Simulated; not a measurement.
Start of a relaxation of (Al,Ga)(P,As) alloy cell Al5Ga22As17P10 (zinc blende start), prepared with a machine-learned potential:

```xyz
54
Lattice="0.0001 8.4830 8.4830 8.4832 0.0000 8.4831 8.4834 8.4832 -0.0001" Properties=species:S:1:pos:R:3 pbc="T T T"
Ga    -0.1128    -0.0005    -0.0023
Ga     2.8235     2.8211    -0.0054
Ga     5.7739     5.6592    -0.0084
Al     2.8342    -0.0016     2.8246
Ga     5.7109     2.7612     2.7746
Ga     8.4867     5.6554     2.7147
Ga     5.7132     0.0565     5.7123
Ga     8.4843     2.7171     5.6597
Ga    11.3741     5.5948     5.5878
Ga    -0.0606     2.8808     2.7663
Ga     2.8235     5.6608     2.8271
Ga     5.6599     8.4837     2.7107
Al     2.8335     2.8209     5.6621
Ga     5.7087     5.7060     5.7168
Ga     8.4308     8.4310     5.7093
Ga     5.7064     2.7773     8.5335
Ga     8.3663     5.6482     8.4910
Ga    11.3732     8.5460     8.5434
Ga    -0.0623     5.6028     5.7183
Ga     2.7633     8.5433     5.5956
Al     5.6557    11.4193     5.6574
Ga     2.7727     5.5940     8.5466
Ga     5.7633     8.4863     8.4964
Al     8.4364    11.3655     8.5286
Ga     5.6478     5.5446    11.3089
Ga     8.4829     8.5933    11.3130
Al    11.3123    11.3203    11.3141
As     1.3847     1.4137     1.4062
As     4.2752     4.2465     1.4009
P      7.0705     7.0653     1.3943
As     4.2618     1.4137     4.2397
As     7.0940     4.2350     4.2301
As     9.8800     7.0471     4.2376
P      7.0700     1.4189     7.0929
As     9.8769     4.2416     7.0579
As    12.7452     7.0649     7.0810
As     1.3902     4.2466     4.2409
As     4.2553     7.0894     4.2333
As     7.0377     9.9071     4.2367
As     4.2645     4.2350     7.1018
P      7.0689     7.0743     7.0993
As     9.8677     9.9117     7.1058
P      7.0397     4.2280     9.8863
As     9.8754     7.0900     9.8915
P     12.7339     9.9300     9.9188
As     1.3928     7.0676     7.0785
As     4.2708     9.9010     7.0536
P      7.0690    12.7147     7.0928
As     4.2661     7.0484     9.8885
P      7.1010     9.9052     9.8809
P      9.8902    12.6950     9.9181
As     7.0717     7.0657    12.7141
P      9.8992     9.9318    12.6920
P     12.7214    12.6906    12.6916
```

Level of theory: PBE (plane waves to 420 eV, PAW). Spin–orbit coupling is left out. Its k-point mesh 2×2×2 shifted by 0.5, 0.5, 0.5, Fermi–Dirac width 0.01 eV.

Held fixed: nothing of the cell; free forces relaxed under 0.03 eV/Å.

### Question
What does it relax into, and how much energy is released?

### Answer
The energy falls by 0.181 eV, and the end has space group P1.

```xyz
54
Lattice="-0.0103 8.4726 8.4739 8.4744 -0.0098 8.4734 8.4748 8.4726 -0.0103" Properties=species:S:1:pos:R:3 pbc="T T T"
Ga    -0.0758    -0.0049    -0.0075
Ga     2.8231     2.8212    -0.0047
Ga     5.7240     5.6529    -0.0119
Al     2.8260    -0.0032     2.8281
Ga     5.6835     2.7857     2.7827
Ga     8.4774     5.6435     2.7467
Ga     5.6877     0.0219     5.6901
Ga     8.4781     2.7502     5.6478
Ga    11.3364     5.6030     5.5952
Ga    -0.0405     2.8569     2.7840
Ga     2.8194     5.6459     2.8285
Ga     5.6448     8.4736     2.7438
Al     2.8208     2.8139     5.6416
Ga     5.6771     5.6798     5.6864
Ga     8.4389     8.4345     5.6827
Ga     5.6802     2.7828     8.5050
Ga     8.3978     5.6411     8.4721
Ga    11.3348     8.5048     8.5041
Ga    -0.0441     5.6169     5.6913
Ga     2.7804     8.5118     5.6011
Al     5.6385    11.3684     5.6425
Ga     2.7813     5.6054     8.5118
Ga     5.7152     8.4704     8.4724
Al     8.4318    11.3315     8.5010
Ga     5.6371     5.5723    11.2966
Ga     8.4736     8.5355    11.2949
Al    11.2915    11.2912    11.2936
As     1.3876     1.4045     1.4046
As     4.2622     4.2393     1.3981
P      7.0620     7.0602     1.3883
As     4.2546     1.4058     4.2366
As     7.0773     4.2260     4.2260
As     9.8781     7.0459     4.2208
P      7.0628     1.4059     7.0756
As     9.8716     4.2256     7.0497
As    12.7308     7.0512     7.0623
As     1.3886     4.2301     4.2416
As     4.2454     7.0785     4.2252
As     7.0369     9.8945     4.2266
As     4.2425     4.2170     7.0810
P      7.0582     7.0576     7.0762
As     9.8665     9.9000     7.0827
P      7.0385     4.2198     9.8777
As     9.8699     7.0688     9.8816
P     12.7165     9.8993     9.8898
As     1.3868     7.0629     7.0686
As     4.2510     9.8940     7.0454
P      7.0527    12.7002     7.0705
As     4.2439     7.0454     9.8868
P      7.0772     9.8935     9.8734
P      9.8706    12.6803     9.8880
As     7.0566     7.0529    12.7075
P      9.8802     9.9023    12.6876
P     12.7049    12.6743    12.6824
```
